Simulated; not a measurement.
Take BP in the zinc blende structure (space group F-43m, No. 216; a = 4.5202 Å) as the base. Axes: x, y, z lie along the cube axes.

Level of theory: PBEsol, scalar-relativistic without spin-orbit coupling.

For the base:

| Item | Result |
|---|---|
| Valence-band top at Γ | 0.00, 0.00, 0.00 eV |
| Valley order | a point along ⟨100⟩, about 1.2 Å⁻¹ from Γ 1.11 eV |
| Smallest direct gap | 3.38 eV |

It is then changed as follows: compressive biaxial strain of 0.50 % in the plane normal to [001], as in epitaxy on a mismatched substrate; the out-of-plane cell vector and the atoms relax.

Problem. How does this affect the valence-band top at Γ?

Solution. The valence-band top at Γ (three highest levels, from the VBM) becomes 0.00, 0.00, -0.07 eV (base: 0.00, 0.00, 0.00 eV).

Problem. Predict the new valley order.

Solution. The valley order (the lowest conduction-band minima on the path, energy above the VBM, named in the base's zone) becomes a point along [010], about 1.2 Å⁻¹ from Γ 1.06 eV; a point along [001], about 1.2 Å⁻¹ from Γ 1.14 eV (base: a point along ⟨100⟩, about 1.2 Å⁻¹ from Γ 1.11 eV).

Problem. Predict the new smallest direct gap.

Solution. The smallest direct gap drops by 0.03 eV (3.38 eV → 3.35 eV).

Gaps are read on the SCF mesh and a high-symmetry path. No phonon test of stability was made.
